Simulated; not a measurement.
## A computed series for BeTe: thickness series

Take BeTe in the zinc blende structure (space group F-43m, No. 216; a = 5.605 Å) as the base. Axes: x, y, z lie along the cube axes.

Free-standing slabs (2 atom(s) a layer) normal to [110] with 15 Å of vacuum; in-plane cell held at bulk.

Level of theory: PBEsol (plane waves to 420 eV, PAW, scalar-relativistic without spin-orbit coupling).

Before the change:

```
Property   Result
--------  -------
Band gap  1.84 eV
```

Problem. The aim is a band gap between 2.42 eV and 2.59 eV. Which of these changes reaches it?
A) 1 layer
B) 5 layers
C) 2 layers

Solution. C, 2 layers. It gives 2.49 eV; 5 layers gives 1.45 eV; 1 layer gives 1.76 eV. Changes not listed may reach it too

Spin-orbit coupling, missing from the scalar runs, can matter with Te. Gaps are read on the SCF mesh and a high-symmetry path. No phonon test of stability was made.

The program is an electronic-structure code.
